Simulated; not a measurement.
# Amorphous Ge-Sb-Te (Ge$_{7}$Sb$_{14}$Te$_{28}$)

The cell was made by melting and quenching with the CHGNet potential and then relaxed with DFT. The hot cell started wider than the set density and was brought back towards it in steps. It is the lowest in DFT energy of 4 quenches. It is a model cell: composition and starting density were chosen by hand, and all elements were melted together. No dispersion term was used. It was annealed in between by ab initio MD, 161 steps of 3.0 fs from 605 K.

Method: PBE, scalar-relativistic without spin-orbit coupling, PAW (unnamed code default set, large-core Te) (plane waves to 420 eV). Geometry, pressure, stress and energy are those of the PBE run. Its sampling: a 2×2×2 Γ-centred mesh; Fermi-Dirac width 0.05 eV; no spin polarisation. So small a spacing is near the smearing width and the bands' dispersion over the mesh, so it is a value of this cell and mesh.

The number of atoms in the cell is 49, the density (held, not predicted) is 5.89 g/cm^3 and the volume per atom comes out as 224.6 bohr³. The pressure on a 2×2×2 Γ-centred mesh is 1.24 GPa. The largest force and stress component on that mesh (the relaxation ran on one k-point at (1/4, 1/4, 1/4)) is 0.21 eV/Å and 1.4 GPa, the gap on a 2×2×2 Γ-centred mesh (PBE) comes out as 0.25 eV and the gap at the zone centre (PBE) comes out as 0.37 eV.

Cut-offs for bonds: Ge-Ge 2.85 Å, Ge-Sb 3.11 Å, Ge-Te 3.00 Å, Sb-Sb 3.16 Å, Sb-Te 3.40 Å, Te-Te 3.31 Å.

- Mean coordination of Ge = 3.29 (5 with 3, 2 with 4)
- Mean coordination of Sb = 4.50 (4 with 3, 2 with 4, 5 with 5, 3 with 6)
- Mean coordination of Te = 3.07 (4 with 2, 18 with 3, 6 with 4)
- Mean Sb-Te bond = 3.048 Å (spread 0.150 Å, 57 counted)
- Mean Ge-Te bond = 2.762 Å (spread 0.071 Å, 21 counted)

Its density started from a set value of 5.89 g/cm³. The simulated quench (nominally 12 K/ps over its main leg) is rapid and tends to freeze in more defects than a deposited or slowly cooled glass has. One small periodic cell is one sample of the glass; other quenches scatter about these values. The volume was held where the preparation left it and the shape relaxed, at a PBE pressure of 1.2 GPa. Stress components on the final sampling reach 1.4 GPa. On a 2×2×2 Γ-centred mesh force components of up to 0.21 eV/Å stay, since the relaxation ran on one k-point at (1/4, 1/4, 1/4).
